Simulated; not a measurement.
Starting geometry of a relaxation of a model of amorphous silicon nitride (Si₃₀N₄₀), as a machine-learned potential (CHGNet) left it. It is a model cell: composition and starting density were chosen by hand, and all elements were melted together.

```
N4Si3
1.0
    9.26288     0.00000     0.00000
    0.00000     9.26288     0.00000
    0.00000     0.00000     9.26288
Si N
30 40
Direct
  0.95968   0.60697   0.07686
  0.85848   0.74342   0.62273
  0.73994   0.03227   0.43900
  0.31464   0.16639   0.72557
  0.34645   0.05244   0.17523
  0.78662   0.38879   0.55832
  0.50524   0.25527   0.48748
  0.76433   0.95772   0.83909
  0.97435   0.20743   0.78422
  0.21925   0.58355   0.26659
  0.48040   0.64640   0.11766
  0.97859   0.57423   0.39494
  0.23550   0.42587   0.52740
  0.82932   0.38303   0.90159
  0.99174   0.20802   0.40444
  0.13910   0.89031   0.35378
  0.74828   0.77267   0.31142
  0.67496   0.66090   0.88464
  0.64010   0.12358   0.00097
  0.04123   0.99016   0.64568
  0.39026   0.28935   0.06247
  0.50565   0.58369   0.42422
  0.43185   0.90056   0.87478
  0.15078   0.69833   0.77791
  0.52071   0.40175   0.88708
  0.07526   0.29592   0.11641
  0.42863   0.93191   0.51429
  0.91014   0.01879   0.16115
  0.40593   0.64212   0.69897
  0.19072   0.81804   0.06107
  0.55530   0.54739   0.77750
  0.56002   0.07538   0.47721
  0.34135   0.49590   0.38183
  0.30491   0.69796   0.15414
  0.50582   0.15022   0.13152
  0.31145   0.95368   0.01657
  0.08819   0.48303   0.15758
  0.98732   0.29403   0.95107
  0.77450   0.84671   0.49237
  0.58650   0.66782   0.27861
  0.86706   0.35197   0.72175
  0.80766   0.03126   0.00754
  0.38058   0.27642   0.86779
  0.06948   0.91141   0.17887
  0.34113   0.27323   0.56997
  0.67038   0.29751   0.93492
  0.04010   0.80259   0.66661
  0.46015   0.46278   0.05911
  0.58611   0.01243   0.86053
  0.76690   0.95746   0.26603
  0.60426   0.41687   0.49026
  0.37620   0.99288   0.68652
  0.81328   0.55440   0.96646
  0.32581   0.75544   0.81579
  0.76984   0.77942   0.78230
  0.96599   0.18945   0.22175
  0.13311   0.13256   0.73359
  0.88389   0.04911   0.73174
  0.85694   0.57186   0.53667
  0.88007   0.65133   0.24558
  0.32221   0.95552   0.34741
  0.12417   0.69711   0.38708
  0.07496   0.70860   0.95613
  0.81695   0.21212   0.46955
  0.46671   0.73339   0.54251
  0.24528   0.22169   0.15031
  0.06603   0.38545   0.44754
  0.23810   0.54881   0.67464
  0.05609   0.02934   0.46120
  0.55627   0.75582   0.98863
```

Computed with PBE, scalar-relativistic without spin-orbit coupling (plane waves to 420 eV, PAW). Sampling: the zone centre alone; Fermi-Dirac width 0.02 eV; no spin polarisation. The cell may change its volume and shape.

Cut-offs for bonds: Si-Si 2.60 Å, Si-N 2.08 Å, N-N 1.70 Å. Two cations that share two anions don't count as bonded, nor two that share one unless they lie closer than Si-Si 2.38 Å.

Problem. What does the relaxation do?

Solution. The energy falls by 55 meV/atom in 19 steps, and the largest force component goes from 0.68 to 0.012 eV/Å. The calculation finished and met its thresholds. The volume changes by -1.7 %, to 781.4 Å³ (the energy change holds a step of up to some meV/atom where a fresh plane-wave basis is taken at the new cell). Stress components of up to 0.0 GPa stay. Mean coordination at one set of cut-offs (metal atoms count anions alone where O, N, F or Cl are present): Si 4.00 to 3.97, N 3.00 to 2.98. A later run seeded with moments lost them.

Problem. Which 12 atoms move most, and how (Å, apart from the cell's own change and a common shift)?

Solution. 
```
atom     dx     dy     dz
----  -----  -----  -----
Si20   0.74  -0.09  -0.30
N52   -0.56   0.03  -0.53
Si23   0.10  -0.22   0.50
N58   -0.41   0.02  -0.13
N57   -0.14   0.15  -0.17
N49   -0.24  -0.09   0.01
N70    0.10  -0.06   0.22
Si9   -0.19  -0.11  -0.09
Si3    0.12   0.07   0.19
N38   -0.08  -0.19  -0.02
N44   -0.08  -0.14  -0.12
N64    0.16   0.11  -0.01
```
